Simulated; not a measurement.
Terminations of the (0001) surface of 4H silicon carbide (Si plane on top), measured from the surface 'H on every top atom'. Atoms come from or go to: Au: fcc Au, Bi: rhombohedral Bi, C: graphite, Cl: ½ Cl2(g), H: ½ H2(g), S: ⅛ S8(g), Sb: rhombohedral Sb, Si: silicon, Sn: beta tin. ΔE is the energy of forming the row's surface from that one (negative: more stable at these reservoirs); the vacuum level's shift is aligned on the shared bottom. No zero-point or thermal terms. These are constructed structures in small cells; real faces may alloy, dewet or reconstruct in larger ones, and not all known structures of the face are among them. Slabs of about 10 Å, Fermi-Dirac smearing of 0.025 eV. Bottom of the slabs: H caps. Relaxed from the named starts with such symmetry as they have, on meshes of like density; energies extrapolated to zero smearing; spin only where a row says so; no spin-orbit coupling, no U. Brackets mark spin-polarised runs, whose order is one that fits the cell. Where a second, spin-polarised start was run, the lower counts. A dash marks a value that is undefined for that row (no clear gap, or no work function of a gapped slab) or was not read reliably on its mesh.

The numbers are results of PBE (plane waves to 420 eV, PAW), not measurements.

```csv
surface,atoms added per 1x1,ΔE per 1x1 (eV),slab gap (eV),shift of the vacuum level (eV),work function (eV)
(√3x√3)R30° Au adatom at H3,"+0.333 Au, -1 H",[?],–,-0.27,4.56
(√3x√3)R30° Sb adatom at H3,"-1 H, +0.333 Sb",[?],1.81,-0.13,–
full Bi adlayer on top sites,"+1 Bi, -1 H",0.80,–,-0.84,–
"(√3x√3)R30° Si adatom at T4 [spin, 1.0 μB a cell]","-1 H, +0.333 Si",1.14,0.42,-0.01,–
Cl on every top atom,"+1 Cl, -1 H",-1.13,–,0.78,–
"C trimer, 2x2","+0.75 C, -1 H",[?],–,0.12,4.55
2x2 Si adatom at T4,"-1 H, +0.25 Si",[?],–,-0.28,–
"(√3x√3)R30° Sn adatom at T4 [spin, 1.0 μB a cell]","-1 H, +0.333 Sn",0.98,–,-0.48,–
"2x2 cell from a buckled start [spin, 4.0 μB a cell]",-1 H,1.55,–,0.27,–
H on every top atom,none,0.00,–,0.00,–
SH on every top atom,+1 S,0.19,–,0.22,–
(√3x√3)R30° Sb adatom at T4,"-1 H, +0.333 Sb",0.71,1.89,-0.20,–
```

Question: Some entries are withheld; supply them.

Answer: 
- (√3x√3)R30° Au adatom at H3, ΔE per 1x1 (eV): 1.36
- (√3x√3)R30° Sb adatom at H3, ΔE per 1x1 (eV): 0.82
- C trimer, 2x2, ΔE per 1x1 (eV): 2.23
- 2x2 Si adatom at T4, ΔE per 1x1 (eV): 1.26
